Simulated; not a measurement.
Base system: Li2S in the anti-fluorite structure (space group Fm-3m, No. 225; a = 5.706 Å). Axes: x, y, z lie along the cube axes.

Calculations: unnamed code, PBE, PAW, cutoff 420 eV, no SOC.

Strains are applied to the cell and any free atomic positions relax.

One change was made to it. Results:

```json
[
 {"quantity": "smallest direct gap", "base": "4.25 eV", "after": "4.16 eV"},
 {"quantity": "band gap", "base": "3.39 eV", "after": "3.32 eV"},
 {"quantity": "energy relative to the base (free energy F)", "base": "0 meV/atom", "after": "+1.9 meV/atom"}
]
```

Problem. Which change produced these results?
A. tensor shear ε_xy = +1.71 %
B. tensor shear ε_xy = +0.29 %
C. tensor shear ε_xy = +0.86 %
D. tensor shear ε_xy = +0.57 %

Solution. A, tensor shear ε_xy = +1.71 %. For comparison, the energy relative to the base in the other runs: tensor shear ε_xy = +0.29 % gives +0.1 meV/atom; tensor shear ε_xy = +0.86 % gives +0.5 meV/atom; tensor shear ε_xy = +0.57 % gives +0.2 meV/atom.

No phonon test of stability was made.
